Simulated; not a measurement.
Reference: Ta (Im-3m), PBEsol, DFPT electron-phonon coupling, linearised Boltzmann equation (plane waves, PAW, scalar-relativistic); axes and stresses refer to this cell.

```
Ta
1.0
   -1.64114     1.64114     1.64114
    1.64114    -1.64114     1.64114
    1.64114     1.64114    -1.64114
Ta
1
Cartesian
  0.00000   0.00000   0.00000
```

The mean free path at 300 K is 3.7 nm and the electron-phonon coupling λ is 0.95. The logarithmic mean phonon energy is 12.6 meV.

### Question
Change: spin-orbit coupling switched on. What happens to mean free path at 300 K, electron-phonon coupling λ, logarithmic mean phonon energy?

### Answer
mean free path at 300 K shrinks to 3.5 nm; electron-phonon coupling λ moves little, to 0.94; logarithmic mean phonon energy moves little, to 12.5 meV.

Metals; harmonic phonons alone scatter; means over directions. The mean free path is weighted by the current that each state carries. Halving the electron mesh moves these values by up to 2 %; q meshes are mostly untested. Some of the runs warned that the eigensolver left states short of its tolerance. Spin-orbit coupling is left out unless a row names it.
